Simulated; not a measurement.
**Element substitutions in Pb2Au**

Take Pb2Au (space group I4/mcm, No. 140) as the base.

```
CELL_PARAMETERS angstrom
     -3.66218     3.66218     2.83730
      3.66218    -3.66218     2.83730
      3.66218     3.66218    -2.83730
ATOMIC_POSITIONS crystal
  Au 0.75000 0.75000 0.00000
  Au 0.25000 0.25000 0.00000
  Pb 0.15957 0.65957 0.81913
  Pb 0.65957 0.84043 0.50000
  Pb 0.84043 0.34043 0.18087
  Pb 0.34043 0.15957 0.50000
```

Each row replaces one element on all its sites; cell and atoms are relaxed.

Calculations: PBEsol, no spin-orbit coupling.

```tsv
variant	shortest interatomic distance	space group	density
base	2.837 Å	I4/mcm (No. 140)	13.34 g/cm³
Au → H	2.829 Å	I4/mcm (No. 140)	10.87 g/cm³
Pb → Si	2.508 Å	P4/mmm (No. 123)	8.30 g/cm³
Pb → Ge	…	I4/mcm (No. 140)	…
```

What belongs in the blanks?


- Pb → Ge, shortest interatomic distance: 2.644 Å
- Pb → Ge, density: 10.13 g/cm³

Whether these cells are dynamically stable was not tested. As relaxed here, Pb2H, AuSi2 and AuGe2 are hypothetical phases, not in the database extracts checked. All final runs are without spin polarisation. An odd electron count without spin: AuSi2. AuGe2 changed shape or symmetry markedly on relaxing and may have left the parent's structure type.
